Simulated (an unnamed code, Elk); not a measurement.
An unnamed-code input for a self-consistent single point of HgTe (F-43m, 2 atoms in the cell) (DFT, PBE, plane waves, PAW files):

Unnamed-code input:
```yaml
# HgTe
crystal:
  lattice:
    - [0.000000, 3.278352, 3.278352]
    - [3.278352, 0.000000, 3.278352]
    - [3.278352, 3.278352, 0.000000]
  atoms:
    - { symbol: Hg, position: [0.000000, 0.000000, 0.000000] }
    - { symbol: Te, position: [0.250000, 0.250000, 0.250000] }
kpoints:
  mp_grid: { grid: [7, 7, 7] }
hamiltonian:
  xc: pbe
  pseudopotentials: { paw: { folder: ./paw }, kind: paw }
scf:
  occupations: { method: gaussian, width: 0.2 eV }
output:
  forces: true
  eigenvalues: true
  stress: true
```

Question: Translate this input to Elk.

Answer: One input for the same self-consistent single point (others would do too). It leaves out the forces and stress that the unnamed-code input also asks for:

```
tasks
  0

xctype
  20

rgkmax
  7.5

gmaxvr
  16.0

nxlo
  2

lorbcnd
  .true.

rmtscf
  0.95

lmaxi
  3

stype
  0

swidth
  0.00734986

scale
  1.889726125

avec
    0.0000000000    3.2783520000    3.2783520000
    3.2783520000    0.0000000000    3.2783520000
    3.2783520000    3.2783520000    0.0000000000

sppath
  'species/'

atoms
  2   : nspecies
  'Hg.in'   : spfname
  1   : natoms; atposl, bfcmt below
  0.0000000000  0.0000000000  0.0000000000    0.0 0.0 0.0
  'Te.in'   : spfname
  1   : natoms; atposl, bfcmt below
  0.2500000000  0.2500000000  0.2500000000    0.0 0.0 0.0

ngridk
  7 7 7
```

Basis settings and potentials, where a program has them, do not carry over. This input uses DFT, PBE, all-electron FP-LAPW, Elk's shipped species files, APW+lo basis with extra local orbitals.

The starting cell comes from a database of computed structures (which also holds hypothetical and non-ambient phases and stackings), without a prior relaxation at this level. Its lattice was rescaled by a random factor within 2.5 % of one. For this run, on top of that: lattice scaled by 0.98.
